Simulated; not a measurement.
Cell and atoms of liquid or glassy (it is in mid-quench) carbon (C₆₄): The frame is taken from the quench, at a set temperature of 3262 K (mean kinetic temperature of the ramp that ends there 3628 K), run with the CHGNet potential and a short-range wall. The volume is set by the preparation, not predicted. It is a model cell: composition and starting density were chosen by hand, and all elements were melted together. Levels lie close to the Fermi energy in this frame, and no moments were tried. The stretch lasted under a few ps.

```
C
1.0
    8.41779     0.00000     0.00000
    0.00000     8.41779     0.00000
    0.00000     0.00000     8.41779
C
64
Direct
  0.28014   0.12824   0.66020
  0.77075   0.10258   0.37156
  0.78185   0.78510   0.26595
  0.71052   0.69126   0.44739
  0.71242   0.65015   0.76438
  0.05842   0.14405   0.34117
  0.36945   0.61179   0.74791
  0.23266   0.22946   0.36550
  0.72658   0.85910   0.54690
  0.01625   0.98996   0.28839
  0.47108   0.63580   0.30601
  0.93454   0.43281   0.51525
  0.29031   0.44793   0.77061
  0.59648   0.12359   0.36436
  0.89407   0.03706   0.87972
  0.48108   0.58653   0.15886
  0.64438   0.50695   0.13471
  0.31612   0.74290   0.09138
  0.39823   0.60205   0.47003
  0.02517   0.18052   0.86319
  0.45886   0.18808   0.08035
  0.73539   0.18040   0.65939
  0.26149   0.91887   0.12486
  0.80819   0.88488   0.94011
  0.97796   0.31184   0.96493
  0.15930   0.38976   0.71005
  0.68919   0.35596   0.18336
  0.36311   0.35939   0.88113
  0.33267   0.04089   0.02591
  0.79900   0.45734   0.57587
  0.34202   0.91577   0.86526
  0.50808   0.99646   0.61891
  0.06278   0.72079   0.19590
  0.18680   0.64331   0.15327
  0.16167   0.46448   0.14592
  0.71192   0.82322   0.80141
  0.48118   0.83775   0.57751
  0.44654   0.68806   0.02493
  0.11245   0.45902   0.55440
  0.46303   0.29504   0.98129
  0.09820   0.89322   0.16740
  0.71905   0.60766   0.04358
  0.90863   0.68068   0.27180
  0.72609   0.77898   0.08960
  0.85285   0.40144   0.84819
  0.28294   0.50126   0.44534
  0.31105   0.16111   0.47352
  0.70596   0.60544   0.59481
  0.12486   0.19325   0.73016
  0.95212   0.24545   0.37856
  0.48464   0.11435   0.50023
  0.38853   0.04367   0.78384
  0.74577   0.55767   0.87445
  0.99984   0.40507   0.10188
  0.79791   0.06328   0.72859
  0.88487   0.39198   0.25139
  0.89632   0.52012   0.35455
  0.39039   0.70724   0.59469
  0.24277   0.39792   0.29997
  0.56373   0.21545   0.20606
  0.84636   0.98444   0.30117
  0.80164   0.32326   0.72865
  0.65829   0.91955   0.67113
  0.40246   0.72955   0.88798
```

All values below come from PBE, scalar-relativistic without spin-orbit coupling (plane waves to 420 eV, PAW). Sampling: one k-point at (1/4, 1/4, 1/4); Fermi-Dirac width 0.1 eV; no spin polarisation. One k-point is coarse where levels lie close to the Fermi energy, as here: forces can move by some tenths of an eV/Å on a denser mesh.

Task: What static pressure (without the ions' kinetic part) does the frame have on this sampling and cutoff?

Result: 2.04 GPa

Task: Give the DFT forces beside those of the CHGNet potential, and the mean absolute difference of the components.

Result: 
```
atom     Fx     Fy     Fz  Fx CHGNet  Fy CHGNet  Fz CHGNet
----  -----  -----  -----  ---------  ---------  ---------
C1    -4.86   0.54   0.00      -4.73       0.74       0.90
C2    -0.96   1.54   0.93      -0.14       1.67       0.74
C3    -0.83   3.67  -0.32       0.34       3.80      -0.66
C4     0.19   5.61   1.83      -1.21       5.60       2.19
C5    -2.12   7.46  -6.24      -1.72       6.97      -5.64
C6     7.11  -2.03  -0.89       6.91       0.04      -0.77
C7    -0.79   3.28   0.74      -0.78       3.15       0.16
C8    -6.79   3.69  -6.94      -5.37       1.82      -5.14
C9     1.34  -4.68  -6.94       2.16      -5.28      -7.93
C10    0.53   1.30  -2.42      -0.41      -0.53      -2.47
C11   -2.09   0.30   5.51      -0.79      -0.04       5.08
C12    9.72   1.55  -7.05       8.91       1.60      -7.50
C13    4.51   4.49   1.98       3.23       3.12       1.27
C14   -0.83   2.26  -0.44      -0.37       1.74      -0.71
C15   -1.43  -1.33  -2.16      -1.73      -0.58      -1.93
C16    4.51  -2.38  -1.71       3.43      -1.83       0.66
C17   -3.69  -5.42   3.03      -2.86      -3.31       1.66
C18   -7.61   4.68   4.65      -6.43       3.90       4.38
C19    1.50   0.83  -6.19       2.15       1.48      -5.39
C20    0.78  -3.05   0.73      -0.58      -3.31       1.97
C21   -0.88  -8.58   5.22      -1.78      -8.19       4.28
C22    1.46   6.12   0.69       1.18       4.08       0.32
C23   -1.13  -2.12  -1.30      -0.08      -0.91      -1.43
C24   -1.84   0.29   0.39      -1.60      -0.23      -0.54
C25   -4.23   3.31  -2.47      -2.50       2.70      -1.65
C26   -3.54  -1.98  -5.97      -3.49      -2.62      -4.60
C27   -0.54  -0.46   0.56       0.28      -0.43       1.04
C28    3.74  -1.18   3.34       2.88      -0.65       1.87
C29    1.46  -2.05   0.89       1.52      -2.15       0.19
C30   -6.75   0.14   6.61      -6.00      -1.78       7.22
C31    1.88   0.25   4.96       1.90      -0.37       4.02
C32   -1.11  -0.88   3.62      -3.35       0.55       3.76
C33   -6.02   5.03   1.53      -3.96       5.45       0.61
C34    3.84  -4.74  -2.99       2.94      -5.55      -2.44
C35    1.85  -0.38   4.51       0.00       0.82       3.07
C36    0.23  -2.19   2.44       0.60      -2.06       2.34
C37   -2.12   0.25  -0.90      -1.67       0.02      -1.35
C38    2.80  -2.47   6.29       2.27      -1.91       5.83
C39    0.99  -1.01   2.71       2.31       0.04       1.73
C40   -3.57   7.92  -9.74      -2.65       6.37      -7.40
C41    0.27   0.88   4.33       0.11       0.46       3.60
C42    4.27   4.99  -4.86       2.58       3.69      -3.81
C43    6.13  -2.49  -0.02       2.73      -2.04       1.53
C44    2.64  -0.43  -1.96       2.95       0.20      -0.90
C45   -0.29   1.46   6.37      -0.39       2.46       5.15
C46   -6.51  -4.20  -1.95      -8.40      -5.39      -1.53
C47    7.99  -4.97  11.44       6.79      -4.00       8.69
C48    2.91  -3.54  -0.88       1.97      -2.75      -0.77
C49    1.65   2.50   1.31       2.83       3.30       0.00
C50   -9.08   3.97  -0.10      -9.00       3.67      -0.09
C51    1.07   1.82  -6.56       0.83       0.49      -4.16
C52   -0.46   1.05  -8.22      -0.21      -0.19      -6.96
C53    5.03  -7.01   8.23       4.64      -7.39       7.42
C54    1.34  -1.43   1.71       1.72      -1.78      -0.16
C55    1.92  -3.19   3.07      -0.43      -3.34       2.01
C56   -0.23  -4.34  -2.83      -1.62      -4.22      -1.55
C57   -0.78   2.81  -0.44       1.32       0.96      -0.26
C58    1.11  -1.42   3.54       0.48      -1.07       3.49
C59   -1.01  -0.77   0.22       0.07      -0.04       1.32
C60    2.94   0.18   3.56       4.05       0.85       3.28
C61    0.20  -5.33  -0.12       0.42      -5.52      -0.77
C62   -4.51  -1.30  -8.04      -3.23       0.85      -7.33
C63    1.31   2.72   3.69       3.49       4.39       5.10
C64   -2.63   0.46  -9.97      -2.50       2.47     -11.05
```
(forces in eV/Å)
Mean absolute difference 0.860 eV/Å against an r.m.s. DFT component of 3.89 eV/Å.
